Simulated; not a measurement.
A self-consistent single point of SnTe (I4mm, 2 atoms in the cell) with the unnamed code.

Level of theory: PBEsol, harder PAW files (source: dft) made with PBE (plane waves; the unnamed code).

```
CELL_PARAMETERS angstrom
      0.00000     3.14420     3.14420
      3.14420     0.00000     3.14420
      3.14420     3.14420     0.00000
ATOMIC_POSITIONS crystal
  Sn 0.00795 0.00795 0.99205
  Te 0.50000 0.50000 0.50000
```

Reference input (self-consistent single point, DFT, PBEsol, plane waves, PAW files made with PBE): basis.ecutwfc = 420 eV; kpoints.mp_grid.grid = 7 7 7; hamiltonian.xc = pbesol; hamiltonian.pseudopotentials = {kind: paw} (the program's default PAW files); scf.occupations.method = fermi_dirac; scf.occupations.width = 0.01 eV. This run's input differs from it in these lines:

Unnamed-code input:
```diff
@@ -9,3 +9,3 @@
 basis:
-  ecutwfc: 420.0
+  ecutwfc: 290.0
 kpoints:
@@ -16,4 +16,4 @@
   pseudopotentials:
-    paw: { folder: ./paw }
     kind: paw
+    source: dft
 scf:
```

Output, abridged:

```
SCF iter   1: F=—  HF=-16503.222716 eV  |F-HF|=—  |Δ(HF+E_count)|=         —  Δρ=1.91e-1  dr2=7.55e0  ethr=3.10e-3  ⟨swp⟩=5.3  Hψ=3611  notcnv=0
all-band conjugate gradients solve this SCF's bands
preconditioner: auto → none
SCF iter   2: F=—  HF=-16497.696925 eV  |F-HF|=—  |Δ(HF+E_count)|=    5.53e0  Δρ=5.94e-2  dr2=5.38e-1  ethr=3.10e-3  ⟨swp⟩=2.7  Hψ=2187  notcnv=0
   [... lines left out ...]
SCF iter   5: F=—  HF=-16497.268476 eV  |F-HF|=—  |Δ(HF+E_count)|=   3.53e-4  Δρ=3.87e-4  dr2=1.81e-4  ethr=2.53e-6  ⟨swp⟩=2.0  Hψ=1241  notcnv=0
SCF iter   6: F=—  HF=-16497.268406 eV  |F-HF|=—  |Δ(HF+E_count)|=   7.03e-5  Δρ=1.17e-4  dr2=9.88e-6  ethr=4.77e-7  ⟨swp⟩=2.0  Hψ=1319  notcnv=0
SCF iter   7: F=—  HF=-16497.268401 eV  |F-HF|=—  |Δ(HF+E_count)|=   5.05e-6  Δρ=2.02e-5  dr2=2.65e-7  ethr=2.60e-8  ⟨swp⟩=2.1  Hψ=1124  notcnv=0
SCF iter   8: F=-16497.268401 eV  HF=-16497.268401 eV  |F-HF|=1.85e-9  |Δ(HF+E_count)|=   4.63e-8  Δρ=5.11e-6  dr2=1.28e-8  ethr=2.63e-10  ⟨swp⟩=5.8  Hψ=3812  notcnv=0
SCF 1 converged in 8 iterations: F = -16497.268401 eV  dr2 = 1.28e-8
Free energy (F): -16497.268401 eV
Internal energy: -16497.268401 eV  (E = F + TS)
E sigma→0 (E₀):  -16497.268401 eV
Fermi energy:    10.785951 eV
--- Forces (eV/Å), atoms counted from 1 ---
  atom   1  Sn     0.00000000     0.00000000     0.05830455
  atom   2  Te     0.00000000     0.00000000    -0.05825352
--- Stress (GPa, compression-positive) ---
       -3.185165       0.000000       0.000000
        0.000000      -3.185165       0.000000
        0.000000       0.000000      -2.808909
  P = ⅓ Tr σ = -3.0597 GPa (-30.597 kbar)
  The stress holds the Pulay correction. Without it, at fixed plane waves, as pw.x and ABINIT print it: P = -688.7717 GPa
```

The run converged in 8 iterations. Against the reference run the pressure goes from -0.05 to -3.06 GPa, the largest force goes from 0.008 to 0.058 eV/Å and the gap on the mesh hardly changes (0.677 to 0.684 eV). That isn't the gap of SnTe: the 7×7×7 mesh misses the L point, near which rock-salt SnTe has its band edges, so the true gap at this level is smaller.

The starting cell has typed, rounded lattice constants, without a prior relaxation at this level. Its lattice was rescaled by up to half a per cent. One atom was moved a little off its site on purpose. Spin-orbit coupling is off. The unnamed code's pressure includes its estimate of the finite-basis (Pulay) stress. Without the estimate this run gives -688.77 GPa. The cutoff lies below the one recommended for these files.
